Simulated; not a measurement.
SnTe (model structure, started from the wurtzite type but relaxed to nearly flat Sn–Te layers stacked along c, no longer tetrahedral; P6₃mc, No. 186, 4 atoms in the cell): lattice parameter c by level of theory

No measured value is used here.

| level (code) | value (Å) |
|---|---|
| PBE | 6.508 |
| PBE-D3(BJ) | [?] |
| r²SCAN | 6.484 |
| r²SCAN+rVV10 | 6.406 |

**Question.** Fill in the missing entries.

**Answer.** 
- PBE-D3(BJ), value (Å): 6.565

PBE-D3(BJ): a distance lies near a switch of the dispersion term, which can move the cell. Cutoffs differ between the levels. The program's density-functional and Hartree–Fock values are scalar-relativistic unless marked +SOC, with PAW data made under PBE.

A model structure was made by putting elements into a prototype or built by hand; it is no filed structure, need not be a known phase, and can be a saddle point held by its symmetry.
